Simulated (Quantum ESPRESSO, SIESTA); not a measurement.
Code comparison for BaTiO3 (Pm-3m, 5 atoms in the cell)

Self-consistent single point.

```xyz
5
Lattice="4.0000 0.0000 0.0000 0.0000 4.0000 0.0000 0.0000 0.0000 4.0000" Properties=species:S:1:pos:R:3 pbc="T T T"
Ba     0.0000     0.0000     0.0000
Ti     2.0000     2.0000     2.0000
O      2.0000     0.0000     2.0000
O      0.0000     2.0000     2.0000
O      2.0000     2.0000     0.0000
```

Shared settings, as Quantum ESPRESSO writes them: occupations = smearing; smearing = fermi-dirac; degauss = 0.000734986 Ry; K_POINTS = automatic 7 7 7 0 0 0. Potentials and cutoffs stand in the table.

| code | model | pressure (GPa) | cutoff |
|---|---|---|---|
| Quantum ESPRESSO | PBE+U, PseudoDojo stringent norm-conserving (PBE) pseudopotentials | 3.36 | 95 Ry |
| SIESTA | GGA PBE+U, numerical atomic orbitals DZP, PseudoDojo PBE standard norm-conserving potentials (rewritten from UPF to PSML) | 8.23 | grid 400 Ry |

Hubbard term: ortho-atomic; U Ti-3d 4 eV.

Spin polarisation is off, which suits this closed-shell insulator: Ti4+ has a formally empty d shell. The U value is a test value.

The spread over the programs that give each value: pressure within 4.87 GPa.

SIESTA uses small atom-centred bases, whose incompleteness enters pressures, forces and empty levels differently from a plane-wave cutoff. The same U acts on different projectors in each program, which moves gaps, moments and pressures.

This mesh misses zone-boundary points where a band edge of such crystals can lie, so no gaps are given.

The cell is the undistorted cubic perovskite, the high-temperature phase, with atoms held on their symmetric sites. It has typed, rounded lattice constants, without a prior relaxation at this level.

Left out of this page: unnamed code (on a method kept out of this collection); ABINIT (with a known weakness of the program); GPAW (not drawn, or without a comparable value).
